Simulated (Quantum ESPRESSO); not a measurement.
A working Quantum ESPRESSO input for CdI2 (P-3m1, 12 atoms in the cell) (DFT, revPBE, plane waves, GBRV 1.5 ultrasoft (PBE) pseudopotentials):

```fortran
&control
   calculation = 'scf'
   outdir = './tmp'
   pseudo_dir = './'
   tprnfor = .true.
   tstress = .true.
/
&system
   ibrav = 4
   celldm(1) = 7.9783038870
   celldm(3) = 6.790813724972
   nat = 12
   ntyp = 2
   ecutwfc = 40
   ecutrho = 200
   occupations = 'fixed'
   nbnd = 60
   input_dft = 'revpbe'
/
&electrons
   conv_thr = 1.0d-9
   mixing_beta = 0.4
/
ATOMIC_SPECIES
Cd   112.4140  cd_pbe_v1.uspp.F.UPF
I    126.9045  i_pbe_v1.uspp.F.UPF
ATOMIC_POSITIONS bohr
Cd    0.0000000000    0.0000000000    0.0000000000
Cd    3.9891519435    2.3031379484   40.6316726944
Cd    0.0000000000    4.6062758968   13.5475028432
Cd    0.0000000000    0.0000000000   27.0895877688
I     0.0000000000    0.0000000000   16.7505757010
I     0.0000000000    0.0000000000   37.4285998366
I     3.9891519435    2.3031379484   23.8984343296
I     0.0000000000    4.6062758968   30.2807412080
I     0.0000000000    4.6062758968   43.8379963027
I     3.9891519435    2.3031379484   10.3411792349
I     3.9891519435    2.3031379484   50.9880220984
I     0.0000000000    4.6062758968    3.1911534392
K_POINTS automatic
7 7 1  0 0 0
```

The run converged in 12 iterations: free energy E − TS -13405.5832 eV; top of the valence band (on the code's own zero) 3.82 eV; gap on the k-point mesh 2.52 eV; pressure 3.50 GPa; largest force (vector length) 0.458 eV/Å. Each of these slips is then made, one at a time:

(1)
```diff
-I     0.0000000000    4.6062758968    3.1911534392
+I1     0.0000000000    4.6062758968    3.1911534392
```

(2) The line moves from `&electrons` to `&system`:
```diff
+   mixing_beta = 0.4
-   mixing_beta = 0.4
```

Q: Predict the outcome of each change.

A: 
(1) An atom label that is not in the list of species. The program stopped before any SCF iteration.
```
Error in routine read_cards (12):
species I1 in ATOMIC_POSITIONS is nonexistent
```

(2) A keyword in the wrong namelist. The program stopped before any SCF iteration.
```
Error in routine  read_namelists (1):
bad line in namelist &system: "   mixing_beta = 0.4" (error could be in the previous line)
```

The starting cell comes from a database of computed structures (which also holds hypothetical and non-ambient phases and stackings), without a prior relaxation at this level. Its lattice was rescaled by a random factor within 2.5 % of one. Spin-orbit coupling is off. In the base run, with a pressure of about 4 GPa the cell is away from its equilibrium volume at this level.

Left out of this page: 4 runs of the series outside the window shown, repeating another row's setting, or not comparable.
